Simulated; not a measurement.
# Lattice thermal conductivity of zinc blende SiC

Method: the phonon Boltzmann equation with three-phonon and isotope scattering; PBEsol; third-order constants from a 128-atom supercell out to 5.0 Å, harmonic mesh 8×8×8, k mesh 8×8×8, scattering mesh 21×21×21. Another polymorph of this substance is known too; which is more stable was not tested here. Dynamical quadrupoles are not included, which affects long acoustic waves in this non-centrosymmetric crystal.

```tsv
T (K)	κ (W/m/K)	κ, relaxation time	coherences (mean)
250	570	540	0.048
300	430	410	0.065
400	290	280	0.086
500	220	210	0.10
600	180	170	0.11
800	130	120	0.13
1000	100	97	0.14
```

```yaml
mean free path below which half of κ is carried at 300 K: 410 nm
highest_phonon_frequency: 28.6 THz
exponent n of κ ∝ T⁻ⁿ above 300 K: 1.19
```

Supercell, cutoff and meshes were set by a common rule and not converged for this crystal in particular.

No phase change or melting is allowed for: the numbers belong to this structure as given.
